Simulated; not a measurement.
The reference is MgTe in the wurtzite structure (space group P6_3mc, No. 186).

```
CELL_PARAMETERS angstrom
      4.56143     0.00000     0.00000
     -2.28071     3.95031     0.00000
      0.00000     0.00000     7.41192
ATOMIC_POSITIONS crystal
  Mg 0.33333 0.66667 0.99959
  Mg 0.66667 0.33333 0.49959
  Te 0.33333 0.66667 0.37641
  Te 0.66667 0.33333 0.87641
```

Cartesian axes are those of the cell as printed.

Method: PBEsol (plane waves to 420 eV, PAW, no SOC).

Base values:

The shortest interatomic distance comes out as 2.787 Å. The band gap is 2.39 eV.

The change: uniaxial strain ε_zz = −1.20 %, all other strain components held at zero; the atoms relax in the strained cell.

Q: Estimate the effect on the hole mass.

A: The hole mass across z falls from about 7 mₑ to 2.1 mₑ, while along z it stays at 0.15 mₑ (at Γ).

Q: What happens to the energy relative to the base?

A: The energy rises by 0.8 meV/atom.

Q: Predict the new shortest interatomic distance.

A: The shortest interatomic distance decreases by 0.0097 Å, from 2.787 Å to 2.778 Å.

Q: Predict the new band gap.

A: The band gap remains 2.39 eV.

With Te present, leaving out spin-orbit coupling can change the band edges. Masses are band curvatures over ±0.01 Å⁻¹ around the edge. Whether these cells are dynamically stable was not tested.

The program is a code for electronic structure.
